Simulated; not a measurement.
## GaP under a change: uniaxial strain ε_zz = −0.62 %

The parent structure is GaP in the zinc blende structure (space group F-43m, No. 216; a = 5.439 Å). Axes: x, y, z lie along the cube axes.

It is then changed as follows: the cell is compressed by 0.62 % along z with no lateral relaxation, atoms relaxed at fixed cell.

Method: PBEsol, PAW, 420 eV (no spin-orbit coupling), earlier PAW set. Settings: 11×11×11 k-points, 0.05 eV Fermi–Dirac smearing.

The space group changes from F-43m (No. 216) to I-4m2 (No. 119) and the shortest interatomic distance decreases by 0.0092 bohr to 4.441 bohr. The energy goes up by 0.3 meV/atom and the band gap decreases by 0.07 eV (1.45 eV → 1.38 eV). The gap character is indirect, Γ → Γ–M (87 % along) and the smallest direct gap increases by 0.027 eV, from 1.80 eV to 1.82 eV. The electron mass remains 1.1 mₑ along k, 0.23 mₑ across (off the special points) and the hole mass is 0.11 mₑ along z, 0.37 mₑ across (at Γ). The valence-band top at Γ (three highest levels, from the VBM) changes from 0.00, 0.00, 0.00 eV to 0.00, -0.04, -0.04 eV and the valley order (the lowest conduction-band minima on the path, energy above the VBM, named in the base's zone) changes from a point along ⟨100⟩, about 1.0 Å⁻¹ from Γ 1.45 eV; L along ⟨111⟩ 1.60 eV; Γ 1.80 eV to a point along [001], about 1.0 Å⁻¹ from Γ 1.38 eV; a point along [100], about 1.0 Å⁻¹ from Γ 1.44 eV; L along [1-11] 1.60 eV; Γ 1.82 eV. The stress (xx, yy, zz, yz, xz, xy; compression positive) is (0.38, 0.38, 0.84, 0.00, 0.00, 0.00) GPa.

Effective masses come from finite differences of ±0.01 Å⁻¹. Along k means along the line from Γ to the band edge. No phonon test of stability was made. k-point labels follow each cell's own Brillouin zone.
